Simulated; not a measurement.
Starting geometry of a relaxation of a model of amorphous carbon (C129), as an ab initio quench left it, thermal displacements included (the thermostat lags, so the frame can be far hotter than the set 300 K). It is a model cell: composition and starting density were chosen by hand, and all elements were melted together.

```
CELL_PARAMETERS angstrom
     11.04212     0.00000     0.00000
      0.00000    11.04212     0.00000
      0.00000     0.00000    11.04212
ATOMIC_POSITIONS crystal
  C  0.90951 0.12252 0.75039
  C  0.14120 0.22713 0.53691
  C  0.87420 0.76226 0.80249
  C  0.41880 0.29313 0.19211
  C  0.27191 0.05561 0.67839
  C  0.80887 0.78400 0.89731
  C  0.02244 0.49766 0.39503
  C  0.38985 0.57957 0.43577
  C  0.11954 0.04705 0.50448
  C  0.44608 0.62801 0.71658
  C  0.91789 0.46030 0.01501
  C  0.18536 0.54708 0.77872
  C  0.28992 0.79135 0.76712
  C  0.92220 0.01760 0.83439
  C  0.25503 0.35415 0.68150
  C  0.43116 0.51357 0.75224
  C  0.18413 0.67789 0.79868
  C  0.23755 0.36921 0.07067
  C  0.77563 0.72798 0.32536
  C  0.03533 0.01463 0.60529
  C  0.52934 0.89904 0.87973
  C  0.83714 0.00122 0.93953
  C  0.20830 0.34266 0.55365
  C  0.00453 0.17764 0.02982
  C  0.66085 0.63098 0.77979
  C  0.80231 0.50458 0.01238
  C  0.17059 0.56317 0.25768
  C  0.06315 0.61868 0.22329
  C  0.56313 0.47455 0.28934
  C  0.30481 0.47468 0.75516
  C  0.22535 0.25134 0.25117
  C  0.34112 0.11857 0.98546
  C  0.75375 0.95564 0.22686
  C  0.47190 0.98880 0.87636
  C  0.78654 0.13441 0.98171
  C  0.59884 0.63685 0.07698
  C  0.72199 0.46705 0.45335
  C  0.01393 0.64017 0.70713
  C  0.09472 0.26613 0.06235
  C  0.28293 0.75994 0.88848
  C  0.53087 0.41584 0.77454
  C  0.19779 0.02671 0.26955
  C  0.41529 0.68209 0.06324
  C  0.15863 0.47167 0.36686
  C  0.85188 0.50929 0.74788
  C  0.70944 0.62784 0.01818
  C  0.88547 0.63623 0.73826
  C  0.25524 0.85684 0.56377
  C  0.12534 0.14800 0.42956
  C  0.00215 0.06386 0.06903
  C  0.30351 0.74577 0.57838
  C  0.37305 0.06901 0.86808
  C  0.97260 0.60020 0.31735
  C  0.64142 0.31442 0.97195
  C  0.23608 0.94500 0.34882
  C  0.02578 0.96706 0.10577
  C  0.67813 0.02874 0.31343
  C  0.86990 0.33544 0.02138
  C  0.32911 0.29762 0.30696
  C  0.96402 0.10978 0.64079
  C  0.01485 0.93858 0.80907
  C  0.34509 0.91347 0.24552
  C  0.52322 0.71905 0.01794
  C  0.96012 0.44766 0.72180
  C  0.41746 0.36295 0.95025
  C  0.05680 0.73342 0.17335
  C  0.23749 0.90981 0.68027
  C  0.91064 0.34073 0.51977
  C  0.62073 0.15690 0.12042
  C  0.92739 0.45536 0.45967
  C  0.37411 0.34182 0.07565
  C  0.20642 0.11001 0.57861
  C  0.80348 0.87937 0.98514
  C  0.76738 0.87535 0.11314
  C  0.52666 0.78557 0.32828
  C  0.99107 0.81770 0.77589
  C  0.54518 0.36535 0.90063
  C  0.66698 0.73490 0.68590
  C  0.31701 0.06669 0.08482
  C  0.68501 0.81580 0.59838
  C  0.09192 0.93716 0.70778
  C  0.28257 0.99712 0.17488
  C  0.59001 0.80929 0.94679
  C  0.29857 0.26113 0.77178
  C  0.03796 0.84225 0.14366
  C  0.67560 0.31188 0.60567
  C  0.16329 0.15304 0.31219
  C  0.30804 0.68587 0.98437
  C  0.40530 0.60507 0.15594
  C  0.82056 0.52495 0.41287
  C  0.66228 0.99901 0.43817
  C  0.71442 0.71041 0.90730
  C  0.72009 0.51141 0.72288
  C  0.43801 0.85860 0.28462
  C  0.23627 0.42366 0.44737
  C  0.66627 0.87933 0.49385
  C  0.91110 0.24488 0.81149
  C  0.35533 0.38344 0.39399
  C  0.60590 0.08446 0.51808
  C  0.74298 0.37312 0.02249
  C  0.35680 0.73144 0.68131
  C  0.06616 0.52571 0.73841
  C  0.63163 0.18988 0.58015
  C  0.61425 0.11835 0.24835
  C  0.64513 0.76704 0.37119
  C  0.84983 0.63239 0.34097
  C  0.53526 0.56794 0.19314
  C  0.10156 0.59022 0.00523
  C  0.95372 0.31970 0.71955
  C  0.98169 0.25640 0.59011
  C  0.33080 0.13182 0.77064
  C  0.22378 0.60632 0.05431
  C  0.76800 0.36157 0.52355
  C  0.03974 0.48668 0.01147
  C  0.65665 0.40228 0.71155
  C  0.31729 0.34684 0.86041
  C  0.07919 0.73116 0.74287
  C  0.33485 0.65487 0.49916
  C  0.88853 0.22613 0.94657
  C  0.67148 0.17723 0.00800
  C  0.27243 0.60554 0.17075
  C  0.55745 0.67620 0.72377
  C  0.76889 0.83330 0.23475
  C  0.53300 0.22210 0.19651
  C  0.59516 0.46115 0.40983
  C  0.20272 0.92012 0.46417
  C  0.46301 0.47575 0.37673
  C  0.12124 0.38086 0.01734
  C  0.19495 0.27358 0.14266
```

The numbers are results of PBE, scalar-relativistic without spin-orbit coupling (plane waves to 420 eV, PAW), not measurements. Sampling: one k-point at (1/4, 1/4, 1/4); Fermi-Dirac width 0.05 eV; no spin polarisation. One k-point is coarse where levels lie close to the Fermi energy, as here: forces can move by some tenths of an eV/Å on a denser mesh. The cell may change its shape at fixed volume.

Cut-offs for bonds: C-C 1.78 Å.

Problem. What does the relaxation do?

Solution. The energy falls by 293 meV/atom in 29 steps, and the largest force component goes from 10.42 to 0.021 eV/Å. The calculation finished and met its thresholds. Stress components of up to 0.1 GPa stay. Mean coordination at one set of cut-offs (metal atoms count anions alone where O, N, F or Cl are present): C 2.90 to 2.96. A later run seeded with moments lost them.

Problem. Which 12 atoms move most, and how (Å, apart from the cell's own change and a common shift)?

Solution. 
```
atom     dx     dy     dz
----  -----  -----  -----
C34   -0.82  -0.87  -0.50
C32    0.35  -0.61  -0.02
C99    0.57   0.37   0.05
C79    0.45  -0.37   0.07
C21   -0.31  -0.45  -0.09
C13    0.25   0.46   0.07
C76    0.06  -0.10   0.49
C62   -0.06  -0.30   0.35
C94    0.09  -0.36   0.25
C83   -0.25  -0.35  -0.09
C28    0.00   0.25   0.33
C40   -0.20  -0.23  -0.27
```
